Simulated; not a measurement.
Starting geometry of a relaxation of a model of amorphous In$_{24}$O$_{37}$Be, as a machine-learned potential (CHGNet) left it. It is a model cell: composition and starting density were chosen by hand, and all elements were melted together.

```xyz
62
Lattice="9.5383 0.0000 0.0000 0.0000 9.5383 0.0000 0.0000 0.0000 9.5383" Properties=species:S:1:pos:R:3 pbc="T T T"
In     2.3941     1.1961     5.5497
In     8.6645     4.7317     1.9502
In     4.9271     2.3561     3.3597
In     8.0946     1.8029     5.1397
In     4.9550     5.9573     2.6925
In     6.7520     0.3704     7.8564
In     0.6526     4.7269     5.4592
In     8.9556     8.3316     4.9204
In     0.3926     0.4449     8.8608
In     1.0027     0.2531     2.6720
In     7.6261     1.3873     1.5881
In     5.0740     6.6399     8.3221
In     8.7309     6.5713     8.1116
In     4.5564     3.2948     6.4603
In     1.7284     6.8510     1.2474
In     3.6359     0.5074     9.4750
In     2.2606     7.8023     7.0164
In     5.1859     3.3043     0.2348
In     2.2199     4.3364     8.4631
In     6.7953     5.4984     5.3648
In     7.9758     3.5282     7.9867
In     2.0490     3.2249     2.0441
In     5.1623     8.6959     5.0371
In     7.2686     7.7341     1.7344
O      1.8883     8.9810     0.7974
O      2.3579     3.2512     6.3543
O      2.2746     0.4108     7.6711
O      2.7418     6.6330     8.7338
O      7.1698     5.7204     3.1090
O      8.6197     1.5619     7.5262
O      2.6731     1.6203     3.2681
O      2.9731     2.5447     0.0690
O      5.5851     8.0358     3.1265
O      5.7645     6.5619     0.7542
O      8.9813     6.6559     0.7985
O      4.3398     4.5418     8.1964
O      0.5009     4.0252     3.4132
O      0.3946     0.7902     4.8353
O      4.2710     3.9797     2.0805
O      7.4782     3.4634     0.6112
O      2.9883     6.5738     2.9197
O      5.3234     1.3843     1.2659
O      7.0034     5.4394     7.8365
O      0.3039     4.7395     7.7183
O      5.9522     2.3825     7.8785
O      7.1643     9.4261     5.7494
O      0.9580     7.8334     3.4981
O      4.9582     8.8819     8.3142
O      7.8068     9.3378     0.0865
O      4.6143     1.3916     5.2898
O      5.1665     4.2497     4.7256
O      1.2770     4.7561     0.8684
O      8.3022     9.2138     2.8638
O      5.3836     6.9377     6.2032
O      7.0549     2.3017     3.3905
O      2.0194     6.2995     5.5221
O      8.1730     3.7739     5.7714
O      8.6470     6.4527     5.7080
O      3.0009     8.6233     5.1394
O      0.1679     8.2739     7.4663
O      0.2614     1.6743     1.2152
Be     2.2929     7.2467     4.2281
```

Calculation: PBE, scalar-relativistic without spin-orbit coupling (plane waves to 420 eV, PAW). Sampling: the zone centre alone; Fermi-Dirac width 0.02 eV; no spin polarisation. The cell may change its volume and shape.

Bonds are counted up to In-In 3.12 Å, In-O 2.74 Å, In-Be 2.62 Å, O-O 1.58 Å, O-Be 1.94 Å, Be-Be 2.11 Å. Two cations that share two anions don't count as bonded, nor two that share one unless they lie closer than In-In 3.04 Å, In-Be 2.55 Å, Be-Be 2.05 Å.

Q: What does the relaxation do?

A: The energy falls by 9 meV/atom in 10 steps, and the largest force component goes from 0.31 to 0.017 eV/Å. The calculation finished and met its thresholds. The volume changes by -1.5 %, to 854.7 Å³ (the energy change holds a step of up to some meV/atom where a fresh plane-wave basis is taken at the new cell). Stress components of up to 0.0 GPa stay. Mean coordination at one set of cut-offs (metal atoms count anions alone where O, N, F or Cl are present): In 5.67 to 5.67, O 3.78 to 3.78, Be 4.00 to 4.00.

Q: Which 12 atoms move most, and how (Å, apart from the cell's own change and a common shift)?

A: 
```
atom     dx     dy     dz
----  -----  -----  -----
O37   -0.06  -0.10   0.01
In23  -0.01   0.03   0.07
O29    0.03   0.07   0.00
O33    0.01  -0.05   0.06
In6   -0.02   0.06   0.04
O30    0.02   0.03   0.06
In8   -0.06   0.00  -0.02
O46   -0.03   0.05   0.03
O48   -0.03   0.01  -0.05
In5    0.00  -0.02   0.06
In4    0.05  -0.01  -0.01
O41    0.02  -0.01  -0.05
```
